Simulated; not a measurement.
Worked sum: energy of one form of Al over another

This concerns the energy of one form of Al over another. The value is E(A) − E(B), in meV per atom.

A: Al (diamond, Fd-3m), 2 atoms in the cell; this is a structure built by hand that this text hasn't matched to a measured one.
```xyz
2
Lattice="0.0000 3.0239 3.0239 3.0239 0.0000 3.0239 3.0239 3.0239 0.0000" Properties=species:S:1:pos:R:3 pbc="T T T"
Al     1.5119     1.5119     1.5119
Al     0.0000     0.0000     0.0000
```

B: Al (fcc, Fm-3m), 1 atom in the cell. Conventional cell: a = 4.041 Å, b = 4.041 Å, c = 4.041 Å, α = 90.00°, β = 90.00°, γ = 90.00°.

Method: PAW, neutral cells at 0 K with nuclei at rest, on structures from PBE. The program runs with its PAW set soft_1. Other levels take these structures. The lattices are those relaxed with PBE, so at other levels the solids can be strained, which adds to the spread. A dispersion term (D3(BJ), or D4 for r2SCAN) was computed beside these levels and is taken off wherever the name lacks it. Space groups of crystals are read within 0.01 Å. No phonons were computed, so the higher form may be unstable once its symmetry is let go.

Total energies of the cells in eV, at zero smearing width. They compare only within one column; the weights balance every element.

| cell | atoms | weight | r2SCAN | PBE+D3(BJ) |
|---|---|---|---|---|
| A: Al (diamond) | 2 | +1 | -1079.19460 | -1073.91037 |
| B: Al (fcc) | 1 | −2 | -540.40807 | -537.84094 |

r2SCAN: (-1079.19460) − 2 × (-540.40807) = 1.622 eV; dividing by 2 atoms gives 811 meV/atom.

PBE+D3(BJ): (-1073.91037) − 2 × (-537.84094) = 1.772 eV; dividing by 2 atoms gives 886 meV/atom.

What follows from the r2SCAN value: Against the thermal energy at 300 K, k_BT = 25.9 meV, the difference of 810.8 meV per atom is 31 k_BT. To turn the order at 1000 K, where k_BT = 86.2 meV, the higher one would need 9.4 k_B per atom more entropy.
